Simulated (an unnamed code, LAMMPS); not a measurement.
## Crystalline C, 1000 atoms, one frame of classical dynamics at 300 K, cell scaled from the potential's lattice parameter to the PBE one and held

Cell 17.86 × 17.86 × 17.86 Å, C1000, 1000 atoms. Prepared with Erhart-Albe potential (SiC_Erhart-Albe.tersoff) (LAMMPS): 30 ps at 300 K at fixed volume, last frame. 

The numbers are results of PBE, support functions at accuracy medium on the grid of 420 eV (PAW; the unnamed code), not measurements.

Basis: localised support functions (accuracy medium) on a full density matrix. k-points: zone centre alone; occupations: Fermi-Dirac, 0.026 eV; spin polarisation not allowed. Scalar-relativistic, no spin-orbit coupling.

```json
{
 "coordination (neighbours within 1.822 Å)": "100.0 % 4-fold",
 "C-C bonds, mean ± spread": "1.547 ± 0.027 Å",
 "bond angles, mean ± spread": "109.5° ± 1.6°",
 "pressure (static part)": "0.95 GPa",
 "cost_of_the_final_run": "very roughly 2.9 core-hours, 28 SCF iterations, 17 GiB"
}
```
